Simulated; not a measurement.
Consider ZnSiP2 in the chalcopyrite structure (space group I-42d, No. 122; a = 5.3529 Å, c = 10.4456 Å). Axes: x, y, z lie along a, b, c of the conventional cell.

It is then changed as follows: a pure shear with ε_xz = ε_zx = -0.0095; the atoms relax in the strained cell.

Levels (PAW, earlier PAW set): PBEsol (420 eV, no SOC); PBEsol+SOC (420 eV, with spin-orbit coupling).

The geometry is relaxed with PBEsol.

| Property | Value |
|---|---|
| PBEsol gap character | direct at Γ |
| PBEsol lowest conduction level above the VBM at special points | Γ 1.12 eV; Y₂ 1.26 eV; C 1.47 eV; C₂ 1.47 eV |
| PBEsol electron mass | 1.4 mₑ along z, 0.25 mₑ across (at Γ) |
| PBEsol pressure | 0.01 GPa |

With PBEsol+SOC at the same geometry, the gap character remains direct at Γ; the lowest conduction level above the VBM at special points changes from Γ 1.12 eV; Y₂ 1.26 eV; C 1.47 eV; C₂ 1.47 eV to Γ 1.11 eV; Y₂ 1.26 eV; C 1.47 eV; C₂ 1.47 eV; the electron mass is still 1.4 mₑ along z, 0.25 mₑ across (at Γ); the pressure hardly moves (0.01 GPa against 0.00 GPa).

Single points use the geometry relaxed with PBEsol. The spin-orbit shifts are approximate. Masses are band curvatures over ±0.01 Å⁻¹ around the edge. Stability against distortions was not tested. k-point labels follow each cell's own Brillouin zone.
